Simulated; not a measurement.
Mg interstitial in rock-salt MgO. Method: PBE, PAW (plane waves to 420 eV).

Input file:

Input:
```yaml
crystal:
  lattice:
    - [8.50724366, 0.0, 0.0]
    - [0.0, 8.50724366, 0.0]
    - [0.0, 0.0, 8.50724366]
  atoms:
    - { symbol: Mg, position: [0.0022707764, -0.0066344723, 0.0007546691] }
    - { symbol: Mg, position: [0.0029461199, 0.2490897227, 0.2563430234] }
    - { symbol: Mg, position: [0.2552752054, -0.0011151763, 0.2545465111] }
    - { symbol: Mg, position: [0.253996171, 0.2547279258, 0.0033792764] }
    - { symbol: O, position: [-0.0009655289, 0.0024272742, 0.2434487965] }
    - { symbol: O, position: [-0.0031707227, 0.2543037891, -0.0046006619] }
    - { symbol: O, position: [0.2524271612, -0.0029207751, 0.0059430745] }
    - { symbol: O, position: [0.2469351088, 0.2493105037, 0.2436854763] }
    - { symbol: Mg, position: [0.001364984, 0.0067328271, 0.5015962555] }
    - { symbol: Mg, position: [0.0003449443, 0.2479865945, 0.74324949] }
    - { symbol: Mg, position: [0.2515525949, -0.0031070447, 0.7438617677] }
    - { symbol: Mg, position: [0.2530157987, 0.2455768281, 0.5045915882] }
    - { symbol: O, position: [-0.0041216425, 0.0032918592, 0.7546816556] }
    - { symbol: O, position: [-0.001395617, 0.2527285263, 0.4936478688] }
    - { symbol: O, position: [0.2440117336, 0.0012054981, 0.5035255656] }
    - { symbol: O, position: [0.2455024558, 0.2554221514, 0.7503384437] }
    - { symbol: Mg, position: [0.0024449324, 0.4980774658, 0.0063299559] }
    - { symbol: Mg, position: [0.0030899846, 0.7522635772, 0.2559220256] }
    - { symbol: Mg, position: [0.2546098506, 0.5006341691, 0.2552999321] }
    - { symbol: Mg, position: [0.2518523429, 0.7446009209, 0.004142577] }
    - { symbol: O, position: [0.0042173137, 0.4967964358, 0.2453423595] }
    - { symbol: O, position: [-0.0007420874, 0.7504031885, 0.0070020653] }
    - { symbol: O, position: [0.2453875167, 0.5053025597, -0.000591635] }
    - { symbol: O, position: [0.248996661, 0.7432346574, 0.2517220986] }
    - { symbol: Mg, position: [-0.0008979483, 0.4995293349, 0.4996977384] }
    - { symbol: Mg, position: [-0.0003472351, 0.7507709645, 0.7506357991] }
    - { symbol: Mg, position: [0.2508460098, 0.4994431788, 0.749694359] }
    - { symbol: Mg, position: [0.2497700015, 0.749003977, 0.4997275339] }
    - { symbol: O, position: [-0.0003336075, 0.5001862406, 0.7509865188] }
    - { symbol: O, position: [-0.0008042021, 0.7495272213, 0.500498937] }
    - { symbol: O, position: [0.2498675439, 0.4991602302, 0.4993703645] }
    - { symbol: O, position: [0.2493118958, 0.7492078325, 0.7501348414] }
    - { symbol: Mg, position: [0.5065627179, -0.0025737965, 0.0002201805] }
    - { symbol: Mg, position: [0.5008579174, 0.2446820878, 0.2545525774] }
    - { symbol: Mg, position: [0.7552288309, -0.0043177866, 0.2519386127] }
    - { symbol: Mg, position: [0.7494398382, 0.2527504974, 0.0064701743] }
    - { symbol: O, position: [0.5047878744, 0.0048030907, 0.2480638308] }
    - { symbol: O, position: [0.5053262981, 0.249117803, -0.0045381108] }
    - { symbol: O, position: [0.7481171808, -0.0067955209, -0.0001343932] }
    - { symbol: O, position: [0.7454305143, 0.2533721725, 0.2541821557] }
    - { symbol: Mg, position: [0.4996931741, -0.0003508175, 0.5009497283] }
    - { symbol: Mg, position: [0.5009050693, 0.2505417349, 0.7500810663] }
    - { symbol: Mg, position: [0.7501590633, -0.0010441397, 0.7500605805] }
    - { symbol: Mg, position: [0.7509770646, 0.2496318843, 0.5001703953] }
    - { symbol: O, position: [0.5009407136, -0.0004542721, 0.750167014] }
    - { symbol: O, position: [0.4997850241, 0.2491181625, 0.5005434583] }
    - { symbol: O, position: [0.7509579645, -0.0000785513, 0.4995580355] }
    - { symbol: O, position: [0.7503181481, 0.2493918652, 0.7491949206] }
    - { symbol: Mg, position: [0.5004451517, 0.4999769055, 0.0009594298] }
    - { symbol: Mg, position: [0.4992169459, 0.7493033143, 0.249856284] }
    - { symbol: Mg, position: [0.7502377172, 0.5009698905, 0.2496507125] }
    - { symbol: Mg, position: [0.7510005062, 0.7502526169, 0.0002331757] }
    - { symbol: O, position: [0.500545452, 0.499838101, 0.2491081089] }
    - { symbol: O, position: [0.4998788592, 0.7510340634, 0.0001877145] }
    - { symbol: O, position: [0.750504138, 0.500349056, 0.0008620926] }
    - { symbol: O, position: [0.7494846532, 0.749840085, 0.2509099691] }
    - { symbol: Mg, position: [0.4993910995, 0.5008216862, 0.5002706859] }
    - { symbol: Mg, position: [0.4993646144, 0.7507264352, 0.7504333312] }
    - { symbol: Mg, position: [0.7498781569, 0.5004173115, 0.750964471] }
    - { symbol: Mg, position: [0.7490553838, 0.7502336184, 0.5004151164] }
    - { symbol: O, position: [0.5006748632, 0.5002775804, 0.7492340316] }
    - { symbol: O, position: [0.5010312983, 0.7499183877, 0.5002212738] }
    - { symbol: O, position: [0.7498110892, 0.4993928717, 0.5008455216] }
    - { symbol: O, position: [0.7501539905, 0.7509546533, 0.7495709045] }
    - { symbol: Mg, position: [0.1286378047, 0.1208988835, 0.1205627268] }
  host:
    repeats: [2, 2, 2]
    atoms:
      - { symbol: Mg, position: [0.0, 0.0, 0.0] }
      - { symbol: Mg, position: [0.0, 0.5, 0.5] }
      - { symbol: Mg, position: [0.5, 0.0, 0.5] }
      - { symbol: Mg, position: [0.5, 0.5, 0.0] }
      - { symbol: O, position: [0.0, 0.0, 0.5] }
      - { symbol: O, position: [0.0, 0.5, 0.0] }
      - { symbol: O, position: [0.5, 0.0, 0.0] }
      - { symbol: O, position: [0.5, 0.5, 0.5] }
basis:
  ecutwfc: 420
  ecutrho_ratio: 4
  xc_grid: 2
kpoints:
  mp_grid: { grid: [2, 2, 2], shift: [0.5, 0.5, 0.5] }
hamiltonian:
  xc: pbe
  dispersion: none
  pseudopotentials: { kind: paw }
total_charge: 2
scf:
  n_extra_bands: 20
  occupations: { method: fermi_dirac, width: 0.01 }
relax:
  f_tol: 0.02
  max_steps: 90
checkpoint:
  write: qp2m0.run
  write_every: 1000
output:
  forces: true
  charged_corrections:
    epsilon: 3.241
    static_epsilon: 11.193
    defect_position: [0.125, 0.125, 0.125]
```

Log, shortened and rounded:

```
Relaxation: its limit of steps is 90 (relax.max_steps)
WARN dft: RAYON_NUM_THREADS=4 ignored (pool sized by the plan → 4); use --threads N
Pseudopotentials: kind: paw
Pseudopotential: Mg, paw, valence charge 10
Pseudopotential: O, paw, valence charge 6
Functional definition: PBE
Crystal: 65 atoms, lattice volume = 615.696 Å³
Basis set: ecut = 420 eV, 12053 PW (Γ), exchange–correlation on 120×120×120 points (8 copies of the dense FFT grid, shifted against one another)
Bands: 280, of which v1, the nominal top of the filled ones, is band 260 counted from 1 (259 counted from 0)
Symmetry: 1 space group operations
Space group: P1 (ITA 1), of the structure as read, at distance tolerance 8.5e-5 Å
k-points: 4 of 8 (time reversal used)
Initial density: superposition of atomic densities (neutral atoms scaled as one to the charged cell's electrons …
Initial wavefunctions: pseudopotential atomic-orbital guess
Eigensolver: davidson
Functional: x = pbe(κ = 0.804, μ = 0.219515), c = pbe(β = 0.066725)
SCF iter   1: F=—  HF=-81744.628346 eV  |F-HF|=—  |Δ(HF+E_count)|=         —  Δρ=1.27e-2  dr2=1.12e0  ethr=1.77e-3  ⟨swp⟩=6.0  Hψ=4506  notcnv=0
all-band conjugate gradients solve this SCF's bands
preconditioner: auto → Resta (q_TF=auto, 2.653 Å⁻¹)
SCF iter   2: F=—  HF=-81744.330997 eV  |F-HF|=—  |Δ(HF+E_count)|=   2.97e-1  Δρ=5.74e-3  dr2=3.15e-1  ethr=2.15e-4  ⟨swp⟩=2.2  Hψ=1917  notcnv=0  defer=64
SCF iter   3: F=—  HF=-81744.233604 eV  |F-HF|=—  |Δ(HF+E_count)|=   9.74e-2  Δρ=2.44e-3  dr2=4.47e-2  ethr=6.05e-5  ⟨swp⟩=3.0  Hψ=1980  notcnv=0  defer=64
SCF iter   4: F=—  HF=-81744.221475 eV  |F-HF|=—  |Δ(HF+E_count)|=   1.21e-2  Δρ=7.08e-4  dr2=2.82e-3  ethr=8.60e-6  ⟨swp⟩=3.0  Hψ=1849  notcnv=0  defer=64
SCF iter   5: F=—  HF=-81744.211638 eV  |F-HF|=—  |Δ(HF+E_count)|=   9.84e-3  Δρ=2.48e-4  dr2=3.51e-4  ethr=5.41e-7  ⟨swp⟩=2.0  Hψ=1584  notcnv=0  defer=64
SCF iter   6: F=—  HF=-81744.211627 eV  |F-HF|=—  |Δ(HF+E_count)|=   1.06e-5  Δρ=1.38e-4  dr2=8.33e-5  ethr=6.75e-8  ⟨swp⟩=2.0  Hψ=1577  notcnv=0  defer=64
SCF iter   7: F=-81744.211612 eV  HF=-81744.211612 eV  |F-HF|=4.31e-7  |Δ(HF+E_count)|=   1.53e-5  Δρ=2.69e-5  dr2=3.88e-6  ethr=1.92e-9  ⟨swp⟩=4.0  Hψ=4126  notcnv=0
SCF 1 converged in 7 iterations: F = -81744.211612 eV  dr2 = 3.88e-6
relax step   1: F+E_penalty+E_count = -81744.21161152 eV  Δ(F+E_penalty+E_count) = +0.000e0 eV  max|allowed force component| = 6.198e0 eV/Å  Δτ_max = 0.0000 Å  (7 SCF iters, dr2 threshold 1.00e-5 eV, accepted)
relax step   2: F+E_penalty+E_count = -81749.18219233 eV  Δ(F+E_penalty+E_count) = -4.971e0 eV  max|allowed force component| = 3.349e0 eV/Å  Δτ_max = 0.1635 Å  (6 SCF iters, dr2 threshold 1.00e-4 eV, accepted)
relax step   3: F+E_penalty+E_count = -81751.78496619 eV  Δ(F+E_penalty+E_count) = -2.603e0 eV  max|allowed force component| = 8.432e-1 eV/Å  Δτ_max = 0.2000 Å  (6 SCF iters, dr2 threshold 1.00e-4 eV, accepted)
relax step   4: F+E_penalty+E_count = -81752.04583765 eV  Δ(F+E_penalty+E_count) = -2.609e-1 eV  max|allowed force component| = 1.425e-2 eV/Å  Δτ_max = 0.0959 Å  (5 SCF iters, dr2 threshold 4.51e-5 eV, accepted)
relax step   5: F+E_penalty+E_count = -81752.04585001 eV  Δ(F+E_penalty+E_count) = -1.237e-5 eV  max|allowed force component| = 1.299e-2 eV/Å  Δτ_max = 0.0000 Å  (5 SCF iters, accepted)
NSCF: frozen V_eff on 4 k-points
the band table was solved once a step of the walk had ended and its energy, with any forces and stress, was formed, with the checks that follow a solve (3940 …
SCF converged after 5 iterations
Stability not checked: this state was not tested for a lower state beside it, because too few of the mixer's solves of this state at the end of the SCF gave a …
Free energy (F): -81752.045850 eV
Harris-Foulkes:  -81752.045850 eV  (|F-HF|=2.91e-9)
Internal energy: -81752.045850 eV  (E = F + TS)
E sigma→0 (E₀):  -81752.045850 eV
Fermi energy:    10.562727 eV
--- Per-component energies (eV) ---
  E_band       = -9738.528985
  E_kinetic    = 8233.920752
  E_local      = -53095.446202  (includes V_loc(G=0)·N_el)
  E_nonlocal   = 4662.109629
  E_hartree    = 18410.058672
  E_xc         = -3380.334193
  E_vxc        = -4331.561231  (∫ρ·V_xc dr)
  E_paw        = -14692.101911  (= ΣΔE_a)
  E_vpaw       = -2027.746045  (= ΣTr[D̂ρ^β])
  E_aug_tail   = 0.079111  (compensation charges beyond the density's cutoff)
  E_ewald      = -41890.331708
  E_smearing   = -0.000000  (= −TS)
  E_closure    = -0.000000  (closes the sum)
  E_deformation_potential = 36.430994  (in the stress; not in F)
  Σ components = -81752.045850   (vs F -81752.045850, Δ=0.00e0)
  [band-id]    e_kinetic+e_local+e_nonlocal+2·e_hartree+e_vxc+e_vpaw+e_augmentation_tail = -9738.526642   (vs E_band -9738.528985, Δ=2.34e-3)
--- Forces (eV/Å), atoms counted from 1 ---
  atom   1  Mg    -0.00593475    -0.00530826    -0.00694678
  atom   2  Mg    -0.01101255     0.00793851     0.00554849
  atom   3  Mg     0.00874269    -0.01248878     0.00859459
  atom   4  Mg     0.00398282     0.00370396    -0.00732265
  atom   5  O     -0.00120741     0.00003687     0.00181497
  atom   6  O      0.00071473     0.00142150    -0.00227110
  atom   7  O     -0.00031247     0.00326693    -0.00140773
  atom   8  O      0.00263022     0.00488211     0.00305456
  atom   9  Mg     0.00029253    -0.00133545    -0.00489568
  atom  10  Mg    -0.00538596     0.00382512    -0.00380037
  atom  11  Mg     0.00382409    -0.00380829     0.00040918
  atom  12  Mg     0.00121034     0.00039119    -0.00633532
  atom  13  O     -0.00097258    -0.00515210    -0.00238747
  atom  14  O     -0.00173225     0.00445846     0.00325999
  atom  15  O      0.00258703    -0.00145929     0.00078733
  atom  16  O      0.00114230     0.00124420     0.00084183
  atom  17  Mg    -0.00255224     0.00047493     0.00080649
  atom  18  Mg    -0.00346573     0.00391182     0.00276464
  atom  19  Mg     0.00336459    -0.00292029     0.00398301
  atom  20  Mg     0.00200949     0.00025834    -0.00260593
  atom  21  O     -0.00201813     0.00269741     0.00196292
  atom  22  O     -0.00167842    -0.00087306    -0.00527938
  atom  23  O      0.00331627    -0.00241720    -0.00569825
  atom  24  O      0.00154894    -0.00061920     0.00236496
  atom  25  Mg     0.00544956     0.00311517     0.00335605
  atom  26  Mg     0.00462631    -0.00174954    -0.00366357
  atom  27  Mg    -0.00263126     0.00592285    -0.00594390
  atom  28  Mg    -0.00324990    -0.00412780     0.00475452
  atom  29  O      0.00156181    -0.00041680     0.00022278
  atom  30  O      0.00001501    -0.00047672     0.00026958
  atom  31  O      0.00122409     0.00188255     0.00134892
  atom  32  O     -0.00095580    -0.00134907    -0.00030571
  atom  33  Mg     0.00054716    -0.00046246    -0.00115812
  atom  34  Mg    -0.00350218     0.00424807     0.00294853
  atom  35  Mg     0.00318085    -0.00404472     0.00283159
  atom  36  Mg    -0.00106285     0.00037562    -0.00043894
  atom  37  O      0.00136589     0.00031293     0.00110571
  atom  38  O      0.00097440     0.00196869    -0.00408374
  atom  39  O     -0.00094411    -0.00186495    -0.00533256
  atom  40  O     -0.00006945     0.00375909     0.00214963
  atom  41  Mg     0.00258104     0.00358657     0.00476992
  atom  42  Mg     0.00402692    -0.00298090    -0.00446250
  atom  43  Mg    -0.00523709     0.00474778    -0.00555956
  atom  44  Mg    -0.00543273    -0.00561735     0.00624219
  atom  45  O     -0.00036817     0.00024505    -0.00003164
  atom  46  O      0.00219743     0.00078935     0.00033355
  atom  47  O     -0.00309260    -0.00039118     0.00094241
  atom  48  O      0.00138828    -0.00315252    -0.00079360
  atom  49  Mg     0.00419975     0.00542810     0.00582238
  atom  50  Mg     0.00568724    -0.00675519    -0.00587692
  atom  51  Mg    -0.00670932     0.00676822    -0.00602862
  atom  52  Mg    -0.00654041    -0.00646111     0.00534662
  atom  53  O      0.00080518    -0.00034340     0.00038815
  atom  54  O      0.00023076    -0.00079108     0.00060066
  atom  55  O      0.00044653     0.00044380     0.00103210
  atom  56  O     -0.00066272     0.00001809    -0.00151204
  atom  57  Mg    -0.00265161    -0.00204072    -0.00353300
  atom  58  Mg    -0.00105775     0.00074782     0.00079481
  atom  59  Mg     0.00056376    -0.00180251     0.00394850
  atom  60  Mg     0.00167813     0.00199813    -0.00331971
  atom  61  O     -0.00574235    -0.00627973     0.00671812
  atom  62  O     -0.00655542     0.00652631    -0.00487198
  atom  63  O      0.00640844    -0.00703958    -0.00610385
  atom  64  O      0.00576755     0.00606077     0.00693102
  atom  65  Mg     0.00249739    -0.00294870     0.01299190
  max |Σ_I F_I| component: 7.20e-5 eV/Å
--- Charged-cell corrections in eV (Makov–Payne, q = +2.000 e, ε = 11.193) ---
  F (periodic)     = -81752.045850  (uncorrected; the corrections below are reported, never added to it)
  E_corr1          = +0.858126  (monopole, q²α_M/2εL)
  F Makov-Payne    = -81751.187724  (F + E_corr1; no measured alignment; for a localised charge, not one spread in a band: unchecked)
  no potential alignment in this run, which stands beside a crystal …
--- Band table (eV) ---
--- Relaxed structure (5 steps of the walk, 5 accepted, 0 SCFs on fresh bases) ---
  F+E_penalty+E_count = -81752.04585001 eV   max|allowed force component| = 1.299e-2 eV/Å
  atoms:
    - { symbol: Mg, position: [-0.030706, -0.031469, -0.030425] }
    - { symbol: Mg, position: [-0.030296, 0.280581, 0.281586] }
    - { symbol: Mg, position: [0.281266, -0.030952, 0.281520] }
    - { symbol: Mg, position: [0.281707, 0.280996, -0.030391] }
    - { symbol: O, position: [-0.000548, -0.001282, 0.251519] }
    - { symbol: O, position: [-0.000804, 0.251040, -0.000713] }
    - { symbol: O, position: [0.251695, -0.001514, -0.000685] }
    - { symbol: O, position: [0.251491, 0.250720, 0.251503] }
    - { symbol: Mg, position: [-0.000541, -0.001232, 0.502299] }
    - { symbol: Mg, position: [-0.000479, 0.250740, 0.748961] }
    - { symbol: Mg, position: [0.251445, -0.001200, 0.748910] }
    - { symbol: Mg, position: [0.251479, 0.250776, 0.502318] }
    - { symbol: O, position: [-0.001062, -0.001709, 0.745480] }
    - { symbol: O, position: [-0.000984, 0.251206, 0.505767] }
    - { symbol: O, position: [0.251932, -0.001694, 0.505763] }
    - { symbol: O, position: [0.252020, 0.251317, 0.745476] }
    - { symbol: Mg, position: [-0.000536, 0.501418, -0.000462] }
    - { symbol: Mg, position: [-0.000485, 0.748037, 0.251552] }
    - { symbol: Mg, position: [0.251453, 0.501488, 0.251531] }
    - { symbol: Mg, position: [0.251482, 0.748124, -0.000407] }
    - { symbol: O, position: [-0.000998, 0.504834, 0.252085] }
    - { symbol: O, position: [-0.001047, 0.744508, -0.000884] }
    - { symbol: O, position: [0.251973, 0.505039, -0.000871] }
    - { symbol: O, position: [0.251967, 0.744712, 0.252087] }
    - { symbol: Mg, position: [-0.000189, 0.505579, 0.506371] }
    - { symbol: Mg, position: [-0.000165, 0.743881, 0.744695] }
    - { symbol: Mg, position: [0.251104, 0.505630, 0.744716] }
    - { symbol: Mg, position: [0.251125, 0.743986, 0.506339] }
    - { symbol: O, position: [0.001153, 0.499160, 0.751147] }
    - { symbol: O, position: [0.001155, 0.750406, 0.499920] }
    - { symbol: O, position: [0.249774, 0.499112, 0.499894] }
    - { symbol: O, position: [0.249785, 0.750397, 0.751157] }
    - { symbol: Mg, position: [0.502128, -0.001261, -0.000438] }
    - { symbol: Mg, position: [0.502211, 0.250722, 0.251540] }
    - { symbol: Mg, position: [0.748778, -0.001197, 0.251538] }
    - { symbol: Mg, position: [0.748839, 0.250802, -0.000451] }
    - { symbol: O, position: [0.505570, -0.001741, 0.252092] }
    - { symbol: O, position: [0.505727, 0.251278, -0.000888] }
    - { symbol: O, position: [0.745252, -0.001747, -0.000883] }
    - { symbol: O, position: [0.745409, 0.251236, 0.252085] }
    - { symbol: Mg, position: [0.506302, -0.000884, 0.506350] }
    - { symbol: Mg, position: [0.506347, 0.250399, 0.744704] }
    - { symbol: Mg, position: [0.744633, -0.000860, 0.744722] }
    - { symbol: Mg, position: [0.744694, 0.250441, 0.506346] }
    - { symbol: O, position: [0.499876, 0.000462, 0.751155] }
    - { symbol: O, position: [0.499823, 0.249080, 0.499902] }
    - { symbol: O, position: [0.751149, 0.000462, 0.499911] }
    - { symbol: O, position: [0.751071, 0.249130, 0.751154] }
    - { symbol: Mg, position: [0.506385, 0.505668, -8.11367e-05] }
    - { symbol: Mg, position: [0.506243, 0.744022, 0.251260] }
    - { symbol: Mg, position: [0.744717, 0.505528, 0.251247] }
    - { symbol: Mg, position: [0.744613, 0.743899, -6.20286e-05] }
    - { symbol: O, position: [0.499842, 0.499140, 0.249877] }
    - { symbol: O, position: [0.499867, 0.750400, 0.001233] }
    - { symbol: O, position: [0.751089, 0.499160, 0.001225] }
    - { symbol: O, position: [0.751115, 0.750386, 0.249909] }
    - { symbol: Mg, position: [0.500810, 0.500112, 0.500893] }
    - { symbol: Mg, position: [0.500788, 0.749465, 0.750226] }
    - { symbol: Mg, position: [0.750152, 0.500103, 0.750185] }
    - { symbol: Mg, position: [0.750142, 0.749441, 0.500891] }
    - { symbol: O, position: [0.500272, 0.499591, 0.750744] }
    - { symbol: O, position: [0.500305, 0.749946, 0.500388] }
    - { symbol: O, position: [0.750656, 0.499597, 0.500386] }
    - { symbol: O, position: [0.750678, 0.749967, 0.750741] }
    - { symbol: Mg, position: [0.125409, 0.124783, 0.125017] }
```
